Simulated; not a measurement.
Worked example: self-consistent single point of FeRh (P4mm, 2 atoms in the cell) in the unnamed code.

Level of theory: LDA (PW92), default PAW files made with PBE (plane waves; the unnamed code).

The change in words: lattice scaled by 0.98; basis.ecutrho_ratio: default → 10. Reference geometry:
```xyz
2
Lattice="3.0071 0.0000 0.0000 0.0000 3.0071 0.0000 0.0000 0.0000 3.0071" Properties=species:S:1:pos:R:3 pbc="T T T"
Fe     0.0000     0.0000     0.0500
Rh     1.5035     1.5035     1.5035
```
Moments meant for the start (each program seeds them in its own way; μB, in the order of the atoms Fe Rh): 4.0 1.0.

Reference input (self-consistent single point, DFT, LDA (PW92), plane waves, default PAW files made with PBE): basis.ecutwfc = 420 eV; kpoints.mp_grid.grid = 9 9 9; hamiltonian.xc = lda; hamiltonian.pseudopotentials = {kind: paw} (the program's default PAW files); magnetization.spin_polarized = true; scf.occupations.method = gaussian; scf.occupations.width = 0.1 eV. This run's input differs from it in these lines:

Unnamed-code input:
```diff
@@ -3,5 +3,5 @@
   lattice:
-    - [3.00705000, 0.00000000, 0.00000000]
-    - [0.00000000, 3.00705000, 0.00000000]
-    - [0.00000000, 0.00000000, 3.00705000]
+    - [2.94690900, 0.00000000, 0.00000000]
+    - [0.00000000, 2.94690900, 0.00000000]
+    - [0.00000000, 0.00000000, 2.94690900]
   atoms:
@@ -11,2 +11,3 @@
   ecutwfc: 420.0
+  ecutrho_ratio: 10
 kpoints:
```

Output (repeated stretches shortened):

```
SCF iter   1: F=—  HF=-10699.353980 eV  |F-HF|=—  |Δ(HF+E_count)|=         —  Δρ=7.72e-2 (↑7.72e-2 ↓6.86e-2)  dr2=3.25e0  dr2_m=4.93e-1  M=4.064 μB ∫|m|=4.069 μB  β_m=0.30  ethr=3.10e-3  ⟨swp⟩=4.8  Hψ=13100  notcnv=0
Mixer restart at iter 1: flushing history
all-band conjugate gradients solve this SCF's bands
preconditioner: auto → none
   [... lines left out ...]
SCF iter  10: F=—  HF=-10698.354061 eV  |F-HF|=—  |Δ(HF+E_count)|=   7.28e-8  Δρ=1.48e-5 (↑1.02e-5 ↓1.48e-5)  dr2=3.96e-8  dr2_m=3.21e-8  M=4.152 μB ∫|m|=4.187 μB  β_m=0.84  ethr=8.80e-10  ⟨swp⟩=2.4  Hψ=5432  notcnv=0  defer=192
SCF iter  11: F=-10698.354061 eV  HF=-10698.354061 eV  |F-HF|=5.93e-8  |Δ(HF+E_count)|=   1.41e-8  Δρ=1.07e-5 (↑4.85e-6 ↓1.07e-5)  dr2=6.63e-8  dr2_m=5.40e-9  M=4.152 μB ∫|m|=4.187 μB  ethr=1.20e-10  ⟨swp⟩=5.1  Hψ=11802  notcnv=0
SCF 1 converged in 11 iterations: F = -10698.354061 eV  dr2 = 6.63e-8
Magnetization: 4.1520 μB (18.5760 up, 14.4240 down)
Absolute magnetization: 4.1869 μB (∫|ρ↑−ρ↓|, with the PAW one-centre terms)
Spin contamination: 0.0394 ħ² per cell (⟨S²⟩ above its minimum at these occupations)
Per-site moments (μB) at R_I (Å): [(3.068973207563088, 1.0412012771039156), (1.0065616725665596, 1.0412012771039156)]
Free energy (F): -10698.354061 eV
Internal energy: -10698.341733 eV  (E = F + TS)
E sigma→0 (E₀):  -10698.347897 eV
Entropy (-TS):   -0.012328 eV (-6.164 meV/atom)
Fermi energy:    20.217869 eV
--- Forces (eV/Å), atoms counted from 1 ---
  atom   1  Fe    -0.00000000     0.00000000    -0.24839416
  atom   2  Rh     0.00000000     0.00000000     0.24842164
--- Stress (GPa, compression-positive) ---
       -2.565570       0.000000       0.000000
        0.000000      -2.565570       0.000000
        0.000000       0.000000      -2.703278
  P = ⅓ Tr σ = -2.6115 GPa (-26.115 kbar)
  The stress holds the Pulay correction. Without it, at fixed plane waves, as pw.x and ABINIT print it: P = -2.7250 GPa
```

The run converged in 11 iterations. Against the reference run the free energy goes down by 43.7 meV/atom, the pressure goes from -14.35 to -2.61 GPa, the largest force goes from 0.196 to 0.248 eV/Å and the size of the net moment goes from 2.14 to 2.08 μB/atom.

The starting cell comes from a database of computed structures (which also holds hypothetical and non-ambient phases and stackings), without a prior relaxation at this level. Its lattice was rescaled by up to half a per cent. One atom was moved a little off its site on purpose. For this run, on top of that: lattice scaled by 0.98. The magnetic order is ferromagnetic, as reached from the typed start. FeRh's low-temperature order is antiferromagnetic between neighbouring Fe atoms, which this cell with one Fe atom can't hold. The unnamed code's pressure includes its estimate of the finite-basis (Pulay) stress.
